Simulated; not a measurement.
rock salt MgS, (110) cell, on its own PBE lattice.

```xyz
4
Lattice="3.6982 0.0000 0.0000 0.0000 5.2300 0.0000 0.0000 0.0000 3.6982" Properties=species:S:1:pos:R:3 pbc="T T T"
Mg     0.0000     0.0000     0.0000
S      0.0000     2.6150     0.0000
Mg     1.8491     2.6150     1.8491
S      1.8491     0.0000     1.8491
```

Methods: PBE (plane waves to 420 eV, PAW); HSE06 (plane waves to 420 eV, PAW). Geometries and values that name no level are of the first. Scalar-relativistic, without spin–orbit coupling; PBE gaps are too small against experiment. Its k-point mesh 8×6×8, Fermi–Dirac width 0.01 eV. HSE06 ran on meshes of its own (5×4×5); its edges and gaps are taken over the mesh and over extra points off it, mostly where PBE has its edges.

All levels ran on one geometry.

```
level   mesh  gap (eV)  valence edge over the mean potential (eV)  conduction edge (eV)
-----  -----  --------  -----------------------------------------  --------------------
PBE    8×6×8      2.76                                       3.43                  6.18
HSE06  5×4×5      3.77                                       2.76                  6.53
```
